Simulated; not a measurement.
SiF4 (I-43m, No. 217, 5 atoms in the cell), treated with r²SCAN-D4 (plane waves, PAW).

Input file:

Input:
```yaml
crystal:
  lattice:
    - [-2.6424893809, 2.6424893809, 2.6424893809]
    - [2.6424893809, -2.6424893809, 2.6424893809]
    - [2.6424893809, 2.6424893809, -2.6424893809]
  atoms:
    - { symbol: Si, position: [0.0, 0.0, 0.0] }
    - { symbol: F, position: [0.6589662197, 0.6589662197, 0.6589662197] }
    - { symbol: F, position: [0.0, 0.0, 0.3410337803] }
    - { symbol: F, position: [0.0, 0.3410337803, 0.0] }
    - { symbol: F, position: [0.3410337803, 0.0, 0.0] }
basis:
  ecutwfc: 560
  ecutrho_ratio: 4
  xc_grid: 3
kpoints:
  mp_grid: { grid: [10, 10, 10] }
  band_path:
    path:
      - [0.0, 0.0, 0.0]
      - [0.041667, -0.041667, 0.041667]
      - [0.083333, -0.083333, 0.083333]
      - [0.125, -0.125, 0.125]
      - [0.166667, -0.166667, 0.166667]
      - [0.208333, -0.208333, 0.208333]
      - [0.25, -0.25, 0.25]
      - [0.291667, -0.291667, 0.291667]
      - [0.333333, -0.333333, 0.333333]
      - [0.375, -0.375, 0.375]
      - [0.416667, -0.416667, 0.416667]
      - [0.458333, -0.458333, 0.458333]
      - [0.5, -0.5, 0.5]
      - [0.4375, -0.4375, 0.5]
      - [0.375, -0.375, 0.5]
      - [0.3125, -0.3125, 0.5]
      - [0.25, -0.25, 0.5]
      - [0.1875, -0.1875, 0.5]
      - [0.125, -0.125, 0.5]
      - [0.0625, -0.0625, 0.5]
      - [0.0, 0.0, 0.5]
      - [0.0, 0.0, 0.4375]
      - [0.0, 0.0, 0.375]
      - [0.0, 0.0, 0.3125]
      - [0.0, 0.0, 0.25]
      - [0.0, 0.0, 0.1875]
      - [0.0, 0.0, 0.125]
      - [0.0, 0.0, 0.0625]
      - [0.025, 0.025, 0.025]
      - [0.05, 0.05, 0.05]
      - [0.075, 0.075, 0.075]
      - [0.1, 0.1, 0.1]
      - [0.125, 0.125, 0.125]
      - [0.15, 0.15, 0.15]
      - [0.175, 0.175, 0.175]
      - [0.2, 0.2, 0.2]
      - [0.225, 0.225, 0.225]
      - [0.25, 0.25, 0.25]
      - [0.275, 0.175, 0.275]
      - [0.3, 0.1, 0.3]
      - [0.325, 0.025, 0.325]
      - [0.35, -0.05, 0.35]
      - [0.375, -0.125, 0.375]
      - [0.4, -0.2, 0.4]
      - [0.425, -0.275, 0.425]
      - [0.45, -0.35, 0.45]
      - [0.475, -0.425, 0.475]
      - [0.2, 0.2, 0.3]
      - [0.15, 0.15, 0.35]
      - [0.1, 0.1, 0.4]
      - [0.05, 0.05, 0.45]
    npoints: 1
hamiltonian:
  xc: r2scan
  dispersion: d4
  pseudopotentials: { kind: paw }
scf:
  occupations: { method: fermi_dirac, width: 0.01 }
  convergence: { dr2_threshold: 0.0000000005 }
output:
  forces: true
  stress: true
  eigenvalues: true
  write_bands: true
```

Excerpt of the program's output:

```
Crystal: 5 atoms, lattice volume = 73.807 Å³
Basis set: ecut = 560 eV, 2171 PW (Γ), exchange–correlation on 108×108×108 points (27 copies of the dense FFT grid, shifted against one another)
Bands: 21, of which v1, the nominal top of the filled ones, is band 16 counted from 1 (15 counted from 0)
Symmetry: 24 space group operations
Space group: I-43m (ITA 217), of the structure as read, at distance tolerance 4.2e-5 Å
k-points: 47 of 1000 (time reversal used)
Functional: x = r2scan, c = r2scan; τ floored in thin density (d = 2e-4 eV/Å³)
SCF iter   1: F=—  HF=-3883.509356 eV  |F-HF|=—  |Δ(HF+E_count)|=         —  Δρ=8.61e-3  dr2=5.34e-2  dr2_τ=3.07e-1
SCF iter   2: F=—  HF=-3883.602073 eV  |F-HF|=—  |Δ(HF+E_count)|=   9.27e-2  Δρ=4.87e-3  dr2=4.66e-3  dr2_τ=1.59e-3
  ...
SCF iter   6: F=—  HF=-3883.600997 eV  |F-HF|=—  |Δ(HF+E_count)|=   1.09e-6  Δρ=5.27e-6  dr2=6.39e-9  dr2_τ=1.12e-9
SCF iter   7: F=-3883.600997 eV  HF=-3883.600997 eV  |F-HF|=7.28e-12  |Δ(HF+E_count)|=   5.69e-9  Δρ=5.08e-7  dr2=6.46e-11  dr2_τ=1.85e-11
SCF 1 converged in 7 iterations: F = -3883.600997 eV  dr2 = 6.46e-11
SCF converged after 7 iterations
Free energy (F): -3883.600997 eV
Internal energy: -3883.600997 eV  (E = F + TS)
E sigma→0 (E₀):  -3883.600997 eV
Fermi energy:    1.301665 eV
--- Forces (eV/Å), atoms counted from 1 ---
  atom   1  Si    -0.00000000    -0.00000000    -0.00000000
  atom   2  F     -0.00028242    -0.00028242    -0.00028242
  atom   3  F      0.00028242     0.00028242    -0.00028242
  atom   4  F      0.00028242    -0.00028242     0.00028242
  atom   5  F     -0.00028242     0.00028242     0.00028242
--- Stress (GPa, compression-positive) ---
       -0.000747       0.000000      -0.000000
       -0.000000      -0.000747       0.000000
        0.000000       0.000000      -0.000747
  P = ⅓ Tr σ = -0.0007 GPa (-0.007 kbar)
```

The PAW data were made under PBE.

The program is a quantum-chemistry and plane-wave code.
